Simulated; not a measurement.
Adsorption energy and surface dipole of O2 on the (0001) surface of alpha quartz (every outer O closed by H; a constructed slab, bottom: O), one in a cell of 22 Å², started at the site 'top O', worked from the runs' numbers; total energies count from the potentials' own zero.

Host crystal: alpha quartz, with a band gap (PBE, scalar-relativistic without spin-orbit coupling).

Computed with PBE with D3(BJ) dispersion (plane waves to 420 eV, PAW).

Slab: 23 atoms, 9.4 Å thick at the start with caps and adatoms under the adsorbate (thin: gaps and levels are the slab's own); k 5x5x1, smearing 0.01 eV, dipole-corrected; 10 atoms held, the rest relaxed; no symmetry held; spin-polarised from one start with parallel moments (other orders not tried), ending with about 2.0 μB a cell; orders that need a larger cell were not tried, no spin-orbit, no U. At the end no host atom lies within bonding distance. In D3-corrected PBE this state lies 0.04 eV over the lowest of the starts that converged ('top H #2').

| quantity | value |
|---|---|
| slab with the adsorbate | -11201.247 eV |
| clean slab, same cell and mesh | -10071.235 eV |
| reference, O2(g) | -1129.944 eV |
| area of the cell | 21.83 Å² |
| change of the step from the bottom to the top vacuum level | 0.008 eV |

Problem. What is the adsorption energy against this reference?

Solution. E(slab + adsorbate) − E(slab) − E(reference) = -0.07 eV, so in this state the adsorbate is more stable than in the reference, at a coverage of 4.58 a nm².
